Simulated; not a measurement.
Consider ZrSe2 in the CdI2 type structure (space group P-3m1, No. 164; a = 3.660 Å, c = 5.841 Å; layered, stacked along the Cartesian z axis; relaxed with 0.1 eV smearing). Axes: x lies along a and z along c of the hexagonal cell.

Level of theory: Kohn–Sham DFT with the PBEsol-D3(BJ) functional, run with PAW and 420 eV plane waves, no SOC.

Modification: a pure shear with ε_xz = ε_zx = 0.0171, atoms relaxed at fixed cell.

Predict the stress tensor and what it implies for the stiffness.

Stress of the strained cell less that of the base (GPa, compression positive):
```
    0.1     0.2    -0.8
    0.2     0.0    -0.1
   -0.8    -0.1     0.2
```

Then −Δσ/γ with γ = 2ε = 0.0342 gives secant stiffness values (nonlinear terms included at this strain): C55 ≈ 23 GPa.

Whether these cells are dynamically stable was not tested. All final runs are without spin polarisation. At this level the bands of both cells overlap, whereas real ZrSe2 is a semiconductor, and the relaxed cell is clearly smaller than the measured one, so the stiffness is that of a compressed, semimetallic crystal.
